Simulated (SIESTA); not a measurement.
## Several settings converged on Fe (Im-3m, 1 atom in the cell)

```
Fe
1.0
   -1.43070     1.43070     1.43070
    1.43070    -1.43070     1.43070
    1.43070     1.43070    -1.43070
Fe
1
Direct
  0.00000   0.00000   0.00000
```
Moments meant for the start (each program seeds them in its own way; μB, in the order of the atoms Fe): 2.5.

Base method: GGA PBE, numerical atomic orbitals DZP, PseudoDojo PBE standard norm-conserving potentials (rewritten from UPF to PSML) (SIESTA).

Base settings: XC.functional = GGA; XC.authors = PBE; potentials = PseudoDojo PBE standard; PAO.BasisSize = DZP; PAO.EnergyShift = 0.01 Ry; MeshCutoff = 350 Ry; kgrid.MonkhorstPack = 7 7 7; OccupationFunction = MP; OccupationMPOrder = 0; ElectronicTemperature = 1160.45 K.

Core times come from one kind of shared machine, to one figure; runs under 30 s give none.

**Shifted k-point meshes**

Only quantities that move along the ladder and can be compared are tabulated.

All runs are ferromagnetic, but the size of the moment itself depends on the mesh and is far too low on the coarsest one. The errors in energy and pressure include this change of moment.

| kgrid.MonkhorstPack | free energy less the last step's (meV/atom) | pressure (GPa) | net moment (μB/atom) | core time / last (rough) |
|---|---|---|---|---|
| 3 3 3 shifted by 0.5 0.5 0.5 | -216.16 | -31.60 | 1.334 | – |
| 5 5 5 shifted by 0.5 0.5 0.5 | -75.66 | -12.31 | 2.261 | – |
| 7 7 7 shifted by 0.5 0.5 0.5 | 12.16 | -4.40 | 2.518 | – |
| 9 9 9 shifted by 0.5 0.5 0.5 | 1.04 | -10.62 | 2.265 | – |
| 11 11 11 shifted by 0.5 0.5 0.5 | 1.90 | -8.42 | 2.367 | 0.2 |
| 14 14 14 shifted by 0.5 0.5 0.5 | -1.52 | -10.26 | 2.283 | 0.3 |
| 21 21 21 shifted by 0.5 0.5 0.5 | 0.00 | -10.08 | 2.292 | 1 |

Coarsest kgrid.MonkhorstPack that holds the free energy within 5 meV/atom of the last step, with all finer ones: 9 9 9 shifted by 0.5 0.5 0.5; the step before is off by 12 meV/atom.

Coarsest kgrid.MonkhorstPack that holds the pressure within 1 GPa of the last step, with all finer ones: 14 14 14 shifted by 0.5 0.5 0.5, at about 0.3 of the last step's time; the step before is off by 1.7 GPa.

Coarsest kgrid.MonkhorstPack that holds the net moment within 0.02 μB/atom of the last step, with all finer ones: 14 14 14 shifted by 0.5 0.5 0.5, at about 0.3 of the last step's time; the step before is off by 0.075 μB/atom.

**The k-point mesh at a smearing width of 0.3 eV**

In this ladder: ElectronicTemperature = 3481.36 K.

Only quantities that move along the ladder and can be compared are tabulated.

```tsv
kgrid.MonkhorstPack	free energy less the last step's (meV/atom)	pressure (GPa)	net moment (μB/atom)	core time / last (rough)
6 6 6	-21.68	-10.35	2.289	–
7 7 7	-9.24	-9.38	2.331	–
8 8 8	5.81	-7.60	2.382	–
18 18 18	0.19	-8.99	2.325	0.1
21 21 21	0.10	-8.90	2.329	0.3
31 31 31	0.00	-8.93	2.328	1
```

Coarsest kgrid.MonkhorstPack that holds the free energy within 5 meV/atom of the last step, with all finer ones: 18 18 18, at about 0.1 of the last step's time; the step before is off by 5.8 meV/atom.

Coarsest kgrid.MonkhorstPack that holds the pressure within 1 GPa of the last step, with all finer ones: 18 18 18, at about 0.1 of the last step's time; the step before is off by 1.3 GPa.

Coarsest kgrid.MonkhorstPack that holds the net moment within 0.05 μB/atom of the last step, with all finer ones: 18 18 18, at about 0.1 of the last step's time; the step before is off by 0.054 μB/atom.

**The width of Methfessel-Paxton smearing**

In this ladder: kgrid.MonkhorstPack = 12 12 12; OccupationMPOrder = 1.

Narrow widths need finer meshes than wide ones, so the last steps can hold mesh noise.

Only quantities that move along the ladder and can be compared are tabulated; pressure and forces are left out, as mesh noise rules them at narrow widths.

| ElectronicTemperature | free energy less the last step's (meV/atom) | net moment (μB/atom) |
|---|---|---|
| 5802.26 K | 5.34 | 2.324 |
| 3481.36 K | 0.14 | 2.308 |
| 2320.9 K | -0.75 | 2.296 |
| 1160.45 K | 0.00 | 2.287 |

Widest ElectronicTemperature that holds the free energy within 2 meV/atom of the last step, with all finer ones: 3481.36 K; the step before is off by 5.3 meV/atom.

Widest ElectronicTemperature that holds the net moment within 0.01 μB/atom: not settled: the last two steps still differ by 0.009 μB/atom, over half the tolerance, so the ladder does not show it.

On the base run: the starting cell has typed, rounded lattice constants, without a prior relaxation at this level. Its lattice was rescaled by up to half a per cent. With one magnetic atom in the cell only a parallel order is possible. Values carry the incompleteness of an atom-centred basis. In the base run, with a pressure of about -10 GPa the cell is away from its equilibrium volume at this level. Without a gap this mesh is coarse (it stands for a supercell whose shortest vector is 17 Å).

Left out of this page: 2 runs of the series outside the window shown, repeating another row's setting, or not comparable; 1 run of the series unsound by tests on forces, stress, charge or solver warnings.
